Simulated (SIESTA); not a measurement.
# Short convergence ladders for a (001) slab of WSe2 (cut from a parent of space group no. 194; 6 atoms in the cell)

```
CELL_PARAMETERS angstrom
      3.29640     0.00000     0.00000
     -1.64820     2.85477     0.00000
      0.00000     0.00000    23.87280
ATOMIC_POSITIONS crystal
  W  0.66667 0.33333 0.63640
  W  0.33333 0.66667 0.36360
  Se 0.66667 0.33333 0.43398
  Se 0.33333 0.66667 0.70678
  Se 0.33333 0.66667 0.56602
  Se 0.66667 0.33333 0.29322
```

Base method: GGA PBEsol, numerical atomic orbitals TZP, PseudoDojo PBEsol standard norm-conserving potentials (rewritten from UPF to PSML) (SIESTA).

Base settings: XC.functional = GGA; XC.authors = PBEsol; potentials = PseudoDojo PBEsol standard; PAO.BasisSize = TZP; PAO.EnergyShift = 0.01 Ry; MeshCutoff = 400 Ry; kgrid.MonkhorstPack = 4 4 1; OccupationFunction = FD; ElectronicTemperature = 0.05 eV; MaxSCFIterations = 150.

Core times come from one kind of shared machine, to one figure; runs under 30 s give none.

**The vacuum**

The mesh stays at the base's, so the ladder's end is converged at best in this setting alone.

Only quantities that move along the ladder and can be compared are tabulated; forces are left out, as grid noise moves with the cell.

```tsv
vacuum between outermost atoms (Å)	free energy less the last step's (meV/atom)
3.0	-48.76
4.0	-23.96
5.0	-2.04
6.0	-0.01
7.0	0.38
10.0	-0.01
14.0	-0.01
20.0	0.00
30.0	0.00
```

Smallest vacuum between outermost atoms (Å) that holds the free energy within 0.5 meV/atom of the last step, with all finer ones: 6.0; the step before is off by 2.0 meV/atom.

**The k-point mesh**

Only quantities that move along the ladder and can be compared are tabulated.

| kgrid.MonkhorstPack | free energy less the last step's (meV/atom) | largest difference of a force vector from the last step's (eV/Å) | core time / last (rough) |
|---|---|---|---|
| 2 2 1 | 345.69 | 0.599 | 0.5 |
| 3 3 1 | 6.79 | 0.258 | 0.4 |
| 4 4 1 | -20.14 | 0.044 | 0.3 |
| 5 5 1 | 0.73 | 0.003 | 0.4 |
| 6 6 1 | 0.39 | 0.004 | 0.4 |
| 7 7 1 | -0.15 | 0.001 | 0.4 |
| 10 10 1 | -0.02 | 0.000 | 0.7 |
| 13 13 1 | 0.00 | 0.000 | 0.7 |
| 18 18 1 | 0.00 | 0.000 | 0.8 |
| 21 21 1 | 0.00 | 0.000 | 1 |

Coarsest kgrid.MonkhorstPack that holds the forces within 0.005 eV/Å of the last step, with all finer ones: 5 5 1, at about 0.4 of the last step's time; the step before is off by 0.044 eV/Å.

Coarsest kgrid.MonkhorstPack that holds the free energy within 1 meV/atom of the last step, with all finer ones: 5 5 1, at about 0.4 of the last step's time; the step before is off by 20 meV/atom.

**The cutoff of the real-space grid**

The mesh stays at the base's, so the ladder's end is converged at best in this setting alone.

Only quantities that move along the ladder and can be compared are tabulated.

```tsv
MeshCutoff	free energy less the last step's (meV/atom)	largest difference of a force vector from the last step's (eV/Å)	core time / last (rough)
200 Ry (226 Ry used)	-17.56	0.010	0.5
240 Ry (279 Ry used)	-14.73	0.002	0.5
280 Ry (303 Ry used)	-13.97	0.008	0.3
340 Ry (347 Ry used)	-9.52	0.010	0.5
400 Ry (402 Ry used)	-5.00	0.006	0.4
480 Ry (497 Ry used)	-2.37	0.004	0.5
600 Ry (628 Ry used)	-0.42	0.003	0.7
800 Ry (848 Ry used)	0.00	0.000	1
```

Coarsest MeshCutoff that holds the free energy within 1 meV/atom of the last step, with all finer ones: 600 Ry (628 Ry used); the step before is off by 2.4 meV/atom.

Coarsest MeshCutoff that holds the forces within 0.005 eV/Å: not settled: the last two steps still differ by 0.003 eV/Å, over half the tolerance, so the ladder does not show it.

Two neighbours can agree and both be off: 240 Ry and 280 Ry differ by 0.76 meV/atom in the free energy, yet lie about 14 meV/atom from the last step.

On the base run: the starting cell has typed, rounded lattice constants, without a prior relaxation at this level. The slab is cut from that crystal, and its faces are unrelaxed. Its lattice was rescaled by up to half a per cent. Spin polarisation is off. Values carry the incompleteness of an atom-centred basis.

Left out of this page: 1 run of the series outside the window shown, repeating another row's setting, or not comparable.
